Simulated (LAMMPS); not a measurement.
Symmetric tilt boundaries about [111] in Al (fcc) at 0 K, each the lowest of many starting structures.

Computed with classical force field (static), pair style eam, file Al_jnp.eam; code LAMMPS.

```csv
rotation (°),energy,Σ,excess volume,plane
17.9,0.526 J/m²,31,0.23 Å,(7 4 -11)
21.8,0.517 J/m²,21,0.25 Å,(4-51)
27.8,0.576 J/m²,13,0.15 Å,(52-7)
32.2,0.596 J/m²,39,0.21 Å,(5-72)
38.2,0.551 J/m²,7,0.13 Å,(41-5)
46.8,0.539 J/m²,19,0.13 Å,(71-8)
```
